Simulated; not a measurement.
Start from PbTiO3 (space group P4mm, No. 99).

```xyz
5
Lattice="3.8382 0.0000 0.0000 0.0000 3.8382 0.0000 0.0000 0.0000 4.7854" Properties=species:S:1:pos:R:3 pbc="T T T"
Ti     1.9191     1.9191     2.3029
Pb     0.0000     0.0000     0.1924
O      1.9191     1.9191     4.0427
O      1.9191     0.0000     1.7701
O      0.0000     1.9191     1.7701
```

Cartesian axes are those of the cell as printed.

Calculations: plane-wave PAW DFT at the PBE level (unnamed code 420 eV), no SOC, earlier PAW set.

Strains are applied to the cell and any free atomic positions relax; under biaxial strain the out-of-plane vector relaxes too.

One change was made to it. Results:

The gap character remains indirect, X → Z; the pressure (mean of the normal stresses, compression positive) drops by 1.647 GPa to -1.65 GPa; the hole mass (principal values) goes from 0.43, 0.61, 0.99 mₑ (at X) to 0.40, 0.64, 1.1 mₑ (at X).

Question: Which of these changes matches the shifts?
(A) isotropic strain +5.83 %
(B) tensor shear ε_xz = −2.40 %
(C) biaxial strain +1.67 %, plane normal [001], relaxed out of plane

Answer: C, biaxial strain +1.67 %, plane normal [001], relaxed out of plane. For comparison, the pressure in the other runs: isotropic strain +5.83 % gives -8.05 GPa; tensor shear ε_xz = −2.40 % gives 0.27 GPa.

Spin-orbit coupling, missing from the scalar runs, can matter with Pb. Masses are band curvatures over ±0.01 Å⁻¹ around the edge. Stability against distortions was not tested. All final runs are without spin polarisation. k-point labels follow each cell's own Brillouin zone.
